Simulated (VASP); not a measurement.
BN: energy against strain

BN (zinc blende, F-43m, 5.753 Å³/atom and stress up to 0.30 GPa in the relaxed cell, cube axes along x, y and z) under an equal strain ε along x and y, with z held. LDA in VASP (plane waves, PAW), 600 eV, 14×14×14 Γ-centred mesh, Gaussian smearing 0.05 eV; ions are relaxed, or left where forces stay under 0.02 eV/Å, within the symmetry of each cell.

Here s stands for strain and y for E less E0.

| strain (%) | E less E0 (meV/atom) |
|---|---|
| -1.50 | 8.62 |
| -1.00 | 3.83 |
| -0.50 | 0.97 |
| 0.00 | 0.00 |
| 0.50 | 0.86 |
| 1.00 | 3.48 |
| 1.50 | 7.81 |
| 3.00 | ? |

Problem. Using a parabola, estimate the missing y at s = 3.00 from the other rows, showing the fit.

Solution. Least squares gives y = 0.002 - 0.2314·s + 3.6505·s². Residuals (row less fit): 0.057, -0.054, -0.060, -0.002, 0.061, 0.059, -0.059; standard error 0.072 (degrees of freedom: 4). Twice the quadratic coefficient over the volume, 2 × 3.6505 meV × 10⁴ × 0.1602 / 5.753 Å³, is the elastic constants 2(C11 + C12) = 2033 ± 17 GPa (± standard error of the fit, which holds the terms cut off). At the withheld row, y = 0.002 - 0.2314 × 3.0 + 3.6505 × 3.0² = 32.162 meV/atom. The calculation gives 30.62 meV/atom, 1.542 meV/atom below the prediction (5.0 % of the range of y in the table). The row lies outside the fitted rows, so this is an extrapolation. From the scatter of the fitted rows alone, a prediction at this place has a standard error of 0.273 meV/atom, so the miss is 5.6 times that.

A polynomial of degree 3 through the 12 other runs of the series gives 30.57 there, so most of the miss is curvature that the fit leaves out. Rows are the converged runs of the series near zero and its far end; series whose fitted rows scatter by over a few per cent of the range, as at a crossing or softening among them, aren't shown in this form, nor equations of state whose B0' disagrees with the runs' pressures. Most that stay on the fit to the last digits aren't either.
